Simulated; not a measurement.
Start of a relaxation of zinc blende CdS, (001) cell, strained to MgS (CdS held in this type, which need not be the stable form; held in plane at the lattice of MgS):

```yaml
crystal:
  lattice:
    - [4.02922, 0.00000, 0.00000]
    - [0.00000, 4.02922, 0.00000]
    - [0.00000, 0.00000, 6.10600]
  atoms:
    - { symbol: Cd, position: [0.00000, 0.00000, 0.00000] }
    - { symbol: S, position: [0.50000, 0.00000, 0.25000] }
    - { symbol: Cd, position: [0.50000, 0.50000, 0.50000] }
    - { symbol: S, position: [0.00000, 0.50000, 0.75000] }
```

Level of theory: PBE (plane waves to 420 eV, PAW). Scalar-relativistic, without spin–orbit coupling. Its k-point mesh 8×8×5, Fermi–Dirac width 0.01 eV.

Held fixed: cell quantities a, b, angles; free forces relaxed under 0.01 eV/Å.

Question: What does it relax into, and how much energy is released?

Answer: The energy falls by 0.012 eV, and the end has space group I-4m2, which the start had and the run cannot lower.

```yaml
crystal:
  lattice:
    - [4.02922, 0.00000, 0.00000]
    - [0.00000, 4.02922, 0.00000]
    - [0.00000, 0.00000, 6.23631]
  atoms:
    - { symbol: Cd, position: [0.00000, 0.00000, 0.00000] }
    - { symbol: S, position: [0.50000, 0.00000, 0.25000] }
    - { symbol: Cd, position: [0.50000, 0.50000, 0.50000] }
    - { symbol: S, position: [0.00000, 0.50000, 0.75000] }
```
